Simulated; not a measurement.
Take Si in the diamond structure (space group Fd-3m, No. 227; a = 5.470 Å) as the base. Axes: x, y, z lie along the cube axes.

(Cell as relaxed with PBE.)

Levels (PAW, earlier PAW set): PBE (420 eV, spin-orbit coupling left out); r2SCAN (500 eV, no spin-orbit coupling).

Each level relaxes its own structure.

```
base                         PBE       r2SCAN
-------------------  -----------  -----------
volume per atom         20.46 Å³     20.17 Å³
lattice parameter a  10.337 bohr  10.288 bohr
band gap                 0.61 eV      0.78 eV
```

It is then changed as follows: biaxial strain −1.04 %, plane normal [001], relaxed out of plane (Cartesian); in-plane vectors clamped, the third vector and the atoms free.

| quantity | PBE | r2SCAN |
|---|---|---|
| shift of the gap caused by the change | -0.12 eV | -0.13 eV |
| energy relative to the base (free energy F) | +2.4 meV/atom | +2.6 meV/atom |
| pressure (mean of the normal stresses, compression positive) | 1.20 GPa | 1.32 GPa |
| valence-band top at Γ (three highest levels, from the VBM) | 0.00, 0.00, -0.13 eV | 0.00, 0.00, -0.14 eV |
| smallest direct gap | 2.49 eV | 2.67 eV |

PBE's pressure lies 0.12 GPa below r2SCAN's; PBE's smallest direct gap lies 0.18 eV below r2SCAN's. Neither level is exact; r2SCAN is the comparison here, not a measurement.

Stability against distortions was not tested.
